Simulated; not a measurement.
# A computed series for Al2Cu: response to strain

Start from Al₂Cu (space group I4/mcm, No. 140; a = 6.059 Å, c = 4.874 Å). Axes: x, y, z lie along a, b, c of the conventional cell.

Strains are applied to the cell and any free atomic positions relax; under biaxial strain the out-of-plane vector relaxes too; under stress the whole cell relaxes.

Levels (PAW, earlier PAW set): PBE (420 eV, without spin-orbit coupling); r2SCAN (500 eV, scalar-relativistic without spin-orbit coupling).

The base cell above is that of PBE; each level relaxes its own structures.

Notes on the quantities. energy relative to the base: free energy F.

```json
[
 {"case": "biaxial strain −1.52 %, plane normal [001], relaxed out of plane", "energy relative to the base, PBE": "+4.4 meV/atom", "energy relative to the base, r2SCAN": "___"},
 {"case": "biaxial strain +1.79 %, plane normal [001], relaxed out of plane", "energy relative to the base, PBE": "+5.8 meV/atom", "energy relative to the base, r2SCAN": "+6.5 meV/atom"},
 {"case": "isotropic strain +1.22 %", "energy relative to the base, PBE": "+6.0 meV/atom", "energy relative to the base, r2SCAN": "___"},
 {"case": "isotropic strain +5.89 %", "energy relative to the base, PBE": "+118 meV/atom", "energy relative to the base, r2SCAN": "+130 meV/atom"},
 {"case": "uniaxial strain ε_yy = −0.84 %", "energy relative to the base, PBE": "+0.5 meV/atom", "energy relative to the base, r2SCAN": "___"},
 {"case": "uniaxial strain ε_zz = −2.70 %", "energy relative to the base, PBE": "+6.2 meV/atom", "energy relative to the base, r2SCAN": "+7.3 meV/atom"},
 {"case": "uniaxial stress, 8 GPa compression along z", "energy relative to the base, PBE": "+15 meV/atom", "energy relative to the base, r2SCAN": "___"},
 {"case": "uniaxial stress, 0.5 GPa tension along x", "energy relative to the base, PBE": "+0.1 meV/atom", "energy relative to the base, r2SCAN": "+0.1 meV/atom"}
]
```

Q: What belongs in the blanks?

A: 
- biaxial strain −1.52 %, plane normal [001], relaxed out of plane, energy relative to the base, r2SCAN: +4.7 meV/atom
- isotropic strain +1.22 %, energy relative to the base, r2SCAN: +6.6 meV/atom
- uniaxial strain ε_yy = −0.84 %, energy relative to the base, r2SCAN: +0.6 meV/atom
- uniaxial stress, 8 GPa compression along z, energy relative to the base, r2SCAN: +12 meV/atom

The two levels differ by at most about 12 meV/atom. They put the cases in the same order.

A biaxial case was relaxed in a doubled cell and then solved in the primitive one. Without a gap, meshes like the base's 12×12×12 leave anisotropic stresses uncertain by several tenths of a GPa, and small strain energies with them. Beyond what the load breaks, stability against distortions was not tested. The final runs are not spin-polarised.
